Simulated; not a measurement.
System: interstitial H in CsCl (Pm-3m) (charge state +1). The step: several atoms move together, H the farthest; the atom moves 2.97 Å along (-0.50, -0.50, 0.00) of the unit cell; the moving atom starts with neighbours Cl at 1.57, Cl at 1.58 Å and ends with Cl at 1.57, Cl at 1.58 Å. DFT values are from the program (plane-wave PAW, 420 eV unless said) in a cell of 54 host sites, spin-restricted, static, with no finite-size correction. The charge state is imposed; whether it is stable for some Fermi level was not computed. Sites that were not tried may lie lower. For the PBE band: the saddle point's order was not checked, and it lies on a symmetry element of the cell, where a band can be held.

```tsv
Level	Forward barrier (eV)	Cost of the band or of the saddle's single point
CHGNet universal potential (has no charge state), its own band	0.46	-
PBE, the Γ point alone, band relaxed	0.52	around 14 core-minutes (rough)
PBE, a 2×2×2 k-point mesh shifted by half a step, same geometries	0.52	around 2.1 core-minutes (rough)
```

The program is an electronic-structure code.
